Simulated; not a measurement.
Consider LaNbO₄ in its high-temperature tetragonal scheelite phase (space group I4_1/a, No. 88). At room temperature the compound is monoclinic; the cells here stay tetragonal.

```cif
data_La2Nb2O8
_chemical_formula_sum 'La2 Nb2 O8'
_space_group_name_H-M_alt 'P 1'
_space_group_IT_number 1
_cell_length_a 6.88997
_cell_length_b 6.88997
_cell_length_c 6.88997
_cell_angle_alpha 134.129
_cell_angle_beta 134.129
_cell_angle_gamma 66.886
loop_
_space_group_symop_operation_xyz
  'x, y, z'
loop_
_atom_site_label
_atom_site_type_symbol
_atom_site_fract_x
_atom_site_fract_y
_atom_site_fract_z
_atom_site_occupancy
La1 La 0.00000 0.00000 0.00000 1
La2 La 0.75000 0.25000 0.50000 1
Nb1 Nb 0.50000 0.50000 0.00000 1
Nb2 Nb 0.25000 0.75000 0.50000 1
O1 O 0.65604 0.57701 0.40723 1
O2 O 0.32701 0.41978 0.42097 1
O3 O 0.16978 0.24881 0.59277 1
O4 O 0.99881 0.90604 0.57903 1
O5 O 0.09396 0.67299 0.09277 1
O6 O 0.42299 0.83022 0.07903 1
O7 O 0.58022 0.00119 0.90723 1
O8 O 0.75119 0.34396 0.92097 1
```

Calculations: PBEsol (PAW, scalar-relativistic without spin-orbit coupling).

Before the change:

| Item | Result |
|---|---|
| Lattice parameter a | 5.370 Å |
| c/a ratio | 2.141 |

Now apply this change: a hydrostatic pressure of 0.7 GPa.

Question: Predict the new lattice parameter a.

Answer: The lattice parameter a decreases by 0.008 Å to 5.362 Å.

Question: What happens to the c/a ratio?

Answer: The c/a ratio decreases by 0.003 (2.141 → 2.138).

Load acts through the strain it causes; cell and atoms are relaxed under it. Whether these cells are dynamically stable was not tested.
